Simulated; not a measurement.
Band offsets of ZnS less GaP at a (110) junction, both in the zinc blende type on the lattice of ZnS, plain interfaces, from a 7/7 superlattice relaxed at PBE. Every level ran on that geometry; hybrids on coarser meshes.

Values marked by level come from PBE (plane waves to 420 eV, PAW); r2SCAN (plane waves to 500 eV, PAW); HSE06 (plane waves to 420 eV, PAW). Geometries and values that name no level are of the first. Scalar-relativistic, without spin–orbit coupling; PBE gaps are too small against experiment. Its k-point mesh 6×5×1, Fermi–Dirac width 0.01 eV. HSE06 ran on meshes of its own (5×4×5, 5×3×1); its edges and gaps are taken over the mesh and over extra points off it, mostly where PBE has its edges.

```tsv
level	valence offset (eV)	conduction offset (eV)	alignment
PBE	-0.90	-0.37	type II
r2SCAN	-0.98	-0.14	type II
HSE06 edges, PBE line-up	[?]	[?]	[?]
HSE06	[?]	[?]	–
```

Question: Some entries are withheld; supply them.

Answer: 
- HSE06 edges, PBE line-up, valence offset (eV): -1.19
- HSE06 edges, PBE line-up, conduction offset (eV): -0.12
- HSE06 edges, PBE line-up, alignment: type II
- HSE06, valence offset (eV): -1.17
- HSE06, conduction offset (eV): -0.10

Against the last row, PBE's valence offset differs by +0.27 eV and its conduction offset by -0.27 eV (PBE less that row).
